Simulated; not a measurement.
SiC (F-43m): band-edge transport data

Data:

```
CSi
1.0
    0.00000     2.17843     2.17843
    2.17843     0.00000     2.17843
    2.17843     2.17843     0.00000
Si C
1 1
Direct
  0.00000   0.00000   0.00000
  0.25000   0.25000   0.25000
```

Computed with PBE with spin-orbit coupling, rigid bands (plane waves, PAW). Cell: cell and atoms relaxed with PBEsol.

```yaml
band_gap: 1.36 eV
electron conductivity mass (300 K, dilute): 0.30 mₑ
hole conductivity mass (300 K, dilute): 0.71 mₑ
effective density of states N_c (300 K): 1.5e19 cm⁻³
effective density of states N_v (300 K): 1.4e20 cm⁻³
density_of_states_mass_electrons: 0.70 mₑ
density_of_states_mass_holes: 3.2 mₑ
Seebeck coefficient, n-type 1e19 cm⁻³, 300 K: -250 μV/K
best n-type power factor at 300 K for τ = 10 fs (best axis; densities from 1e16 to 1e21 cm⁻³ tried, whether or not they can be reached): 7.7 μW/(cm·K²) at 3e19 cm⁻³
Seebeck coefficient, p-type 1e19 cm⁻³, 300 K: 444 μV/K
best p-type power factor at 300 K for τ = 10 fs (best axis; densities from 1e16 to 1e21 cm⁻³ tried, whether or not they can be reached): 31 μW/(cm·K²) at 3e20 cm⁻³
```

Rigid bands; masses and Seebeck coefficients take one relaxation time τ for all states and one kind of carrier; polarons and phonon drag are left out. Geometry: cell and atoms relaxed with PBEsol.
